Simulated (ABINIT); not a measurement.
## Several settings converged on a (001) slab of Cd (cut from a parent of space group no. 194; 2 atoms in the cell)

```yaml
crystal:
  lattice:
    - [2.97106, 0.00000, 0.00000]
    - [-1.48553, 2.57301, 0.00000]
    - [0.00000, 0.00000, 16.80159]
  atoms:
    - { symbol: Cd, position: [0.66667, 0.33333, 0.58337] }
    - { symbol: Cd, position: [0.33333, 0.66667, 0.41663] }
```

Base method: PBE, PAW (JTH v2.0 PBE PAW) (plane waves; ABINIT).

Base settings: pseudos = [Cd.GGA_PBE-JTH.xml]; ecut = 544 eV; pawecutdg = 1088 eV; pawxcdev = 0; occopt = 7; tsmear = 0.00367493 Ha; ngkpt = 6 6 1; nshiftk = 1; shiftk = 0 0 0; potentials = JTH v2.0 PBE PAW.

The count of work is k-points × plane waves × bands × iterations; it is no time. Core times come from one kind of shared machine, to one figure; runs under 30 s give none.

**The vacuum**

The mesh stays at the base's, so the ladder's end is converged at best in this setting alone.

Only quantities that move along the ladder and can be compared are tabulated.

| vacuum between outermost atoms (Å) | free energy less the last step's (meV/atom) | largest difference of a force vector from the last step's (eV/Å) | count of work / last |
|---|---|---|---|
| 3.0 | 273.29 | 0.155 | 0.15 |
| 5.0 | -15.62 | 0.024 | 0.11 |
| 7.0 | -7.64 | 0.002 | 0.14 |
| 14.0 | -0.03 | 0.000 | 0.36 |
| 30.0 | 0.00 | 0.000 | 1.0 |

At 3.0 Å the gap is close to the spacing of the layers, so the cell is nearly bulk Cd, which a single k-point along the normal samples badly. The large positive difference there is an artefact of the mesh and no repulsion between slabs; the other short cells may be touched by it too.

Smallest vacuum between outermost atoms (Å) that holds the free energy within 0.5 meV/atom of the last step, with all finer ones: 14.0, at 0.36 of the last step's count of work; the step before is off by 7.6 meV/atom.

Smallest vacuum between outermost atoms (Å) that holds the forces within 0.01 eV/Å of the last step, with all finer ones: 7.0, at 0.14 of the last step's count of work; the step before is off by 0.024 eV/Å.

**The k-point mesh**

Only quantities that move along the ladder and can be compared are tabulated.

```tsv
ngkpt	free energy less the last step's (meV/atom)	largest difference of a force vector from the last step's (eV/Å)	count of work / last	core time / last (rough)
3 3 1	76.29	0.150	0.046	0.1
5 5 1	103.89	0.242	0.090	0.2
6 6 1	2.08	0.169	0.11	0.2
8 8 1	41.49	0.201	0.17	0.3
24 24 1	0.00	0.000	1.0	1
```

Coarsest ngkpt that holds the forces within 0.02 eV/Å: not settled: the last two steps still differ by 0.20 eV/Å, over half the tolerance, so the ladder does not show it.

Coarsest ngkpt that holds the free energy within 5 meV/atom: not settled: the last two steps still differ by 41 meV/atom, over half the tolerance, so the ladder does not show it.

**The plane-wave cutoff**

Moved along: pawecutdg.

The mesh stays at the base's, so the ladder's end is converged at best in this setting alone.

Only quantities that move along the ladder and can be compared are tabulated.

```tsv
ecut	free energy less the last step's (meV/atom)	largest difference of a force vector from the last step's (eV/Å)	count of work / last	core time / last (rough)
272 eV	1329.07	0.031	0.10	–
381 eV	61.19	0.000	0.20	0.4
544 eV	26.59	0.001	0.32	0.5
653 eV	23.47	0.000	0.40	0.9
1088 eV	0.00	0.000	1.0	1
```

Coarsest ecut that holds the free energy within 5 meV/atom: not settled: the last two steps still differ by 23 meV/atom, over half the tolerance, so the ladder does not show it.

Coarsest ecut that holds the forces within 0.01 eV/Å of the last step, with all finer ones: 381 eV, at 0.20 of the last step's count of work and about 0.4 of the last step's time; the step before is off by 0.031 eV/Å.

On the base run: the starting cell has typed, rounded lattice constants, without a prior relaxation at this level. The slab is cut from that crystal, and its faces are unrelaxed. Its lattice was rescaled by up to half a per cent. Without a gap this mesh is coarse (it stands for a supercell whose shortest in-plane vector is 18 Å).
